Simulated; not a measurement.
Total energies of slabs of the (110) face of silicon (21.157 Å² a face), relaxed in the 1x1 cell at growing thickness on one mesh; they count from the potentials' own zero. The relaxations kept the symmetry of the ideal cut, so the two atoms in each outermost layer stay at equal height; buckled faces, which can be lower in energy, weren't tried. For a series of one composition E(N) = N·e + 2γA once the faces are apart.

These are PBE (plane waves to 420 eV, PAW) values and carry that method's errors.

```tsv
slab	atoms N	E (eV)
8 atoms	8	-5082.020
10 atoms	10	-6353.564
12 atoms	12	-7625.125
14 atoms	14	-8896.706
16 atoms	16	-10168.319
18 atoms	18	?
22 atoms	22	-13983.146
```

### Question
Fit a straight line y = a·x + b by least squares to the 6 complete rows (x: atoms N; y: E (eV)).

### Answer
the means are x̄ = 13.6666667 and ȳ = -8684.81333; Σ(x − x̄)² = 123.33 and Σ(x − x̄)(y − ȳ) = -78414.8067, so a = -635.79573 and b = ȳ − a·x̄ = 4.3950. The largest residual is 0.0491. Were the faces apart in every slab, the slope would be the bulk energy an atom and b would be 2γA; this gives γ = b/2A = 1.66 J/m² (1 eV/Å² = 16.02 J/m²). The thickest slab against a separate bulk run gives 1.76 J/m². The residuals are negative at both ends and positive in the middle: the thinnest slabs aren't yet on the straight line, and they tilt the fit and lower its γ.

### Question
What does the line predict for the withheld row, 18 atoms, and what did the calculation give?

### Answer
the line gives -11439.928; the calculation gave -11439.912, a miss of 0.016, within the range of the fitted rows' residuals.
